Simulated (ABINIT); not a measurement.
# Sensitivity of a calculation on BAsO4 (I-4, 6 atoms in the cell) to its settings

```
CELL_PARAMETERS angstrom
     -2.22900     2.22900     3.39800
      2.22900    -2.22900     3.39800
      2.22900     2.22900    -3.39800
ATOMIC_POSITIONS crystal
  As 0.00000 0.00000 0.00000
  B  0.75000 0.25000 0.50000
  O  0.40000 0.30000 0.42000
  O  0.70000 0.12000 0.10000
  O  0.88000 0.98000 0.58000
  O  0.02000 0.60000 0.90000
```

Base run A: PBEsol, norm-conserving pseudopotentials (PseudoDojo nc-sr-04 PBEsol standard) (ABINIT), self-consistent single point.

Its settings: pseudos = [As.upf, B.upf, O.upf]; ecut = 84 Ry; occopt = 3; tsmear = 0.00183747 Ha; ngkpt = 6 6 6; nshiftk = 1; shiftk = 0 0 0; potentials = PseudoDojo nc-sr-04 PBEsol standard; nband = 28; kptopt = 1; nstep = 50; tolvrs = 1e-12.

The starting cell comes from a database of published, mostly measured structures (it also holds non-ambient and calculated ones), without a prior relaxation at this level. In the base run, with a pressure of about 5 GPa the cell is away from its equilibrium volume at this level. In the base run, forces exceed 1 eV/Å.

ΔF is the free energy per atom less that of run A. A dash stands where there is no value to compare (another energy zero or no entropy term, no result, no spin, no clean gap, or a mesh too coarse for one). 

Run A gave: pressure (GPa) 5.20; largest force (eV/Å) 1.676; gap on the mesh (eV) 5.133; ending converged.

Runs:
- B: wfoptalg: default → 114; paral_kgb: default → 1
- C: istwfk: default → *1; wfoptalg: default → 1; paral_kgb: default → 1

Q: What does run C change against A?

A: The run ended unconverged after 50 iterations: it missed the very tight threshold tolvrs = 1e-12. Its energy, pressure, largest force and gap had by then settled on those of run A, so the solver converges more slowly here but heads for the same state. The table leaves out the values of unconverged runs.

| run | ΔF (meV/atom) | pressure (GPa) | largest force (eV/Å) | gap on the mesh (eV) | ending |
|---|---|---|---|---|---|
| A | 0.00 | 5.20 | 1.676 | 5.133 | converged |
| B | 0.00 | 5.20 | 1.676 | 5.133 | converged |
| C | – | – | – | – | not converged |
